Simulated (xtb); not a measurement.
xtb 6.7.1, GFN2-xTB: Zn(amdMe)(nacnac)(tmeda), 62 atoms. The geometry is a generated start, not checked to be a minimum at this level.

* **method**: GFN2-xTB
* **--acc**: 1 (default)
* **--etemp (K)**: 300 (default)
* **detailed input (--input)**: none: ANC optimiser, Lindh (1995) Hessian, microcycle=20, maxdispl=1.0, hlow=0.01 (default)
* **basis functions**: 134
* **valence electrons**: 138

Charge 0 and multiplicity 1 are set for this test and not shown to be the ground state.

The structure is relaxed from this start with --opt LEVEL for the levels crude, sloppy, loose, lax, normal, tight, vtight, extreme, once each. Up to the end of the extreme run atoms move by at most 2.1 Å along an axis.

Task: Which level is enough to come within 1 meV of the tightest end point?

Result: normal: 92 cycles against 123, ending 0.45 meV above.

```csv
level,cycles,energy above the extreme run (meV),gradient norm (eV/Å)
crude,1,300,0.13
sloppy,1,300,0.13
loose,1,300,0.13
lax,1,300,0.13
normal,92,0.45,0.043
tight,100,0.094,0.015
vtight,110,under 0.01,0.0039
extreme,123,—,0.0027
```
